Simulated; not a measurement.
Si under load (space group Fd-3m), PBE with spin-orbit coupling, rigid bands. Condition of this run: hydrostatic pressure of 3.6 GPa (compression positive) (the target of the relaxation). Band gap 0.49 eV, N_c = 2.98e19 cm⁻³ and N_v = 2.19e19 cm⁻³ at 300 K, conductivity masses of 0.285 mₑ (electrons) and 0.360 mₑ (holes). Take k_BT = 0.02585 eV.

**Question.** Find the intrinsic carrier density and the intrinsic Fermi level.

**Answer.** n_i = √(N_c N_v) exp(−E_g/2k_BT) = 2.55e19 × exp(−9.48) = 2.0e15 cm⁻³. The level lies (k_BT/2) ln(N_v/N_c) = -4 meV from mid-gap (positive towards the conduction band). Each 0.1 eV added to the gap lowers n_i by a factor of 6.9.

**Question.** What built-in voltage has an abrupt junction with N_A = 1e16 and N_D = 1e17 cm⁻³, all dopants ionised?

**Answer.** V_bi = E_g/e − (k_BT/e) ln(N_c N_v/(N_A N_D)) = 0.49 − 0.02585 × 13.39 = 0.14 V, for the computed gap.

**Question.** What thermal injection velocity √(2k_BT/πm) limits a ballistic channel?

**Answer.** 1.01e7 cm/s for electrons and 8.97e6 cm/s for holes, a ratio of √(m_h/m_e) = 1.12, for dilute carriers.

Rigid bands with the computed gap; masses take one relaxation time for all states. Geometry: cell and atoms relaxed with PBEsol.
